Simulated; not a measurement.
Start from AgRhO₂ (space group R-3m, No. 166; a = 3.053 Å, c = 18.577 Å (hexagonal axes); a cell from a computed database, its experimental status unchecked).

Levels (PAW): PBEsol (420 eV, spin-orbit coupling left out); HSE06 (420 eV, no SOC).

Its gap is 0.43 eV with PBEsol and 2.12 eV with HSE06.

Modification: every lattice vector is shortened by 3.20 %, atoms relaxed at fixed cell.

With PBEsol the gap becomes 0.58 eV.

If the HSE06 correction stayed the same, what would the HSE06 gap be, and what does the HSE06 run give?

A rigid correction of +1.69 eV gives 2.27 eV. The HSE06 run gives 2.24 eV, so the two effects roughly add.

Single points use the geometry relaxed with PBEsol. HSE06 was sampled on its mesh, a few special points and the semilocal edge points, so its gap is an upper bound. The cells carry an imposed strain or load. Whether these cells are dynamically stable was not tested.
